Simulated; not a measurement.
Cost and result by functional for the surface energy of the (001) surface of rutile IrO2 in its 1x1 cell (cut with top plane Ir + 2 O, bottom plane Ir + 2 O), outermost plane spacing 1.59 Å in the ideal cut, in the program (plane waves, PAW). Single points on the PBE structure, on one kind of machine; costs are rough ratios of the slab run's core time (references not counted) to the cheapest single point. r2SCAN's cost holds its higher cutoff (500 against 420 eV). Differences are taken against r2SCAN for comparison alone: no measured value is at hand, so the table doesn't rank accuracy.

Model: 21-atom slab, Ir7O14, 9.5 Å thick at the start (thin: gaps and levels are the slab's own), 8x8x1 mesh, Fermi-Dirac 0.1 eV, dipole correction, all atoms relaxed; start symmetry kept, larger cells not searched; no spin, no spin-orbit, no U. These notes are the PBE run's.

| functional | relative cost | surface energy (J/m²) | less r2SCAN (J/m²) |
|---|---|---|---|
| PBEsol | 1 | 2.71 | -0.08 |
| RPBE | 1 | 2.09 | -0.70 |
| LDA | 1 | 3.02 | 0.22 |
| r2SCAN | 9 | 2.79 | 0.00 |
| PBE (the relaxed run's value) | – | 2.39 | -0.41 |

The values span 0.93 J/m², while the single points' costs differ by a factor of roughly 9. Differences are of unrounded values.

The program is an electronic-structure code.
